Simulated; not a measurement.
**TMA adsorbed on different surfaces**

Computed with PBE-D3(BJ) (plane waves to 420 eV, PAW). Energies are static, against the free molecule and the relaxed surface, one molecule a surface cell, each from one prepared geometry with the molecule intact, before any dissociation or ligand exchange; negative means bound. Cells are small and meshes coarse, so shifts of a tenth of an eV are possible. Spin was allowed only where an open shell was expected (on metallic slabs mostly not); no spin-orbit coupling or Hubbard U.

```json
[
 {"surface": "Si(111):Br", "adsorption energy (eV)": "-0.47", "of which D3 dispersion (eV)": "-0.48"},
 {"surface": "MgO(100)", "adsorption energy (eV)": "-2.00", "of which D3 dispersion (eV)": "-0.90"},
 {"surface": "C(111):H with two neighbouring bare sites", "adsorption energy (eV)": "-0.51", "of which D3 dispersion (eV)": "-0.55"},
 {"surface": "cubic HfO2(111)", "adsorption energy (eV)": "-2.22", "of which D3 dispersion (eV)": "-0.78"},
 {"surface": "Si(111):F", "adsorption energy (eV)": "-0.40", "of which D3 dispersion (eV)": "-0.38"},
 {"surface": "alpha-Al2O3(0001), fully hydroxylated", "adsorption energy (eV)": "-0.81", "of which D3 dispersion (eV)": "-0.71"}
]
```

Without dispersion (total less D3 part): cubic HfO2(111) -1.44 eV; MgO(100) -1.10 eV; alpha-Al2O3(0001), fully hydroxylated -0.10 eV; C(111):H with two neighbouring bare sites 0.04 eV; Si(111):Br 0.01 eV; Si(111):F -0.02 eV.

With dispersion included, by what factor does the residence time at 373 K on the strongest binder exceed that on the weakest, for equal prefactors and counting only desorption of the intact molecule?

Residence times go as exp(-E_ads / kT) with kT = 0.0321 eV, so the ratio is exp((2.22 - 0.40) / 0.0321) = about 10^24.6, for cubic HfO2(111) over Si(111):F.

Here TMA is trimethylaluminium monomer, Al(CH3)3. The cubic phase is not the stable one at low temperature (that is monoclinic); the slab is cut from it, its cell and bottom layer are held, and the free layers may rumple.
